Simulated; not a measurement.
## PBE against r2SCAN: Zr, uniaxial stress, 0.5 GPa compression along x

Start from Zr in the hcp (Mg type) structure (space group P6_3/mmc, No. 194; a = 3.230 Å, c = 5.179 Å; relaxed with 0.1 eV smearing). Axes: x lies along a and z along c of the hexagonal cell.

(Cell as relaxed with PBE.)

Levels (PAW): PBE (420 eV, no SOC); r2SCAN (500 eV, no spin-orbit coupling).

Each level relaxes its own structure.

| base | PBE | r2SCAN |
|---|---|---|
| volume per atom | 23.40 Å³ | 23.51 Å³ |
| lattice parameter a | 3.230 Å | 3.244 Å |
| band gap | zero | zero |

Modification: uniaxial stress, 0.5 GPa compression along x; all other stress components relax to zero.

| quantity | PBE | r2SCAN |
|---|---|---|
| strain response (xx, yy, zz) | (−0.54, +0.22, +0.13) % | [?] |
| energy relative to the base (free energy F) | +0.2 meV/atom | [?] |
| shortest interatomic distance | 3.186 Å | [?] |

### Question
What does r2SCAN give?

### Answer

- strain response (xx, yy, zz), r2SCAN: (−0.43, +0.14, +0.11) %
- energy relative to the base (free energy F), r2SCAN: +0.2 meV/atom
- shortest interatomic distance, r2SCAN: 3.187 Å

The two agree on the energy relative to the base. Neither level is exact; r2SCAN is the comparison here, not a measurement.

Beyond what the load breaks, stability against distortions was not tested. All final runs are without spin polarisation.
